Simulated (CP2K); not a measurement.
CP2K run on Rb₃Cd (Fm-3m, 4 atoms in the cell): self-consistent single point.

Level of theory: LDA (Pade form), GPW, DZVP-MOLOPT-SR-GTH basis, GTH-PADE potentials (GTH_POTENTIALS) run with CP2K.

The change in words: lattice scaled by 0.985. Reference geometry:
```
CELL_PARAMETERS angstrom
      7.07249     0.00000     0.00000
      3.53625     6.12495     0.00000
      3.53625     2.04165     5.77466
ATOMIC_POSITIONS crystal
  Rb 0.25000 0.25000 0.25000
  Rb 0.75000 0.75000 0.75000
  Rb 0.50000 0.50000 0.50000
  Cd 0.00000 0.00000 0.00000
```

Reference input (self-consistent single point, DFT LDA (Pade form), GPW, DZVP-MOLOPT-SR-GTH basis, GTH-PADE potentials (GTH_POTENTIALS)): CUTOFF = 500 Ry; REL_CUTOFF = 40 Ry; SMEAR/METHOD = FERMI_DIRAC; ELECTRONIC_TEMPERATURE = 1578.21 K; KPOINTS/SCHEME = MONKHORST-PACK 4 4 4; XC_FUNCTIONAL = PADE; Rb/BASIS_SET = DZVP-MOLOPT-SR-GTH; Rb/POTENTIAL = GTH-PADE-q9; Cd/BASIS_SET = DZVP-MOLOPT-SR-GTH; Cd/POTENTIAL = GTH-PADE-q12; METHOD = GPW; EPS_DEFAULT = 1e-11. This run's input differs from it in these lines:

```diff
@@ -63,4 +63,4 @@
     &CELL
-      ABC 7.07248900 7.07248913 7.07248926
-      ALPHA_BETA_GAMMA 59.99999521 59.99999655 59.99999592
+      ABC 6.96640200 6.96640191 6.96640165
+      ALPHA_BETA_GAMMA 59.99999849 59.99999835 59.99999957
       PERIODIC XYZ
```

Log, with long lists cut:

```
 SCF WAVEFUNCTION OPTIMIZATION

  Step     Update method      Time    Convergence         Total energy    Change
     1 NoMix/Diag. 0.30E+00      -     0.63550933      -118.5449910946 -1.19E+02
     2 Broy./Diag. 0.30E+00      -     0.01074328      -119.0237273625 -4.79E-01
     3 Broy./Diag. 0.30E+00      -     0.02748319      -118.5905452702  4.33E-01
     4 Broy./Diag. 0.30E+00      -     0.02170602      -118.3705540910  2.20E-01
     5 Broy./Diag. 0.30E+00      -     0.00723558      -118.3752433800 -4.69E-03
     6 Broy./Diag. 0.30E+00      -     0.00380300      -118.3997853091 -2.45E-02
   [... 5 lines left out ...]
    12 Broy./Diag. 0.30E+00      -     0.00000744      -118.4032568247 -5.71E-05
    13 Broy./Diag. 0.30E+00      -     0.00000047      -118.4032586037 -1.78E-06
    14 Broy./Diag. 0.30E+00      -     0.00000068      -118.4032546863  3.92E-06
    15 Broy./Diag. 0.30E+00      -     0.00000004      -118.4032551779 -4.92E-07
  *** SCF run converged in    15 steps ***

  Overlap energy of the core charge distribution:               0.00000000000000
  Self energy of the core charge distribution:               -213.75353405619168
  Core Hamiltonian energy:                                     54.37719281205874
  Hartree energy:                                              58.31456616443529
  Exchange-correlation energy:                                -17.33527427426312
  Electronic entropic energy:                                  -0.00620582364210
  Fermi energy:                                                 0.08800317141630

  Total energy:                                              -118.40325517789675
  Total energy (extrapolated to T->0):                       -118.40015226607571

   [... lines left out ...]

 STRESS| Analytical stress tensor [bar]
 STRESS|                        x                   y                   z
 STRESS|      x       -6.82770003931E+03  -1.73069470555E+02  -1.22380496121E+02
 STRESS|      y       -1.73069470555E+02  -6.62782361671E+03  -7.06434873966E+01
 STRESS|      z       -1.22380496121E+02  -7.06434873966E+01  -6.57792497317E+03
 STRESS| 1/3 Trace                                            -6.67781620973E+03
```

The run converged in 15 iterations. Against the reference run the free energy drops by 12.4 meV/atom, the pressure moves little (-0.76 to -0.67 GPa) and the largest force stays at 0.004 eV/Å. That force is a numerical residue, as are the off-diagonal stresses: the cubic symmetry of this structure makes them all exactly zero, and a 4 × 4 × 4 Monkhorst-Pack mesh on the primitive fcc cell doesn't keep that symmetry.

The starting cell comes from a database of computed structures (which also holds hypothetical and non-ambient phases and stackings), without a prior relaxation at this level. For this run, on top of that: lattice scaled by 0.985. Values carry the incompleteness of an atom-centred basis.

Cost on one core of a shared machine: roughly 40 s.
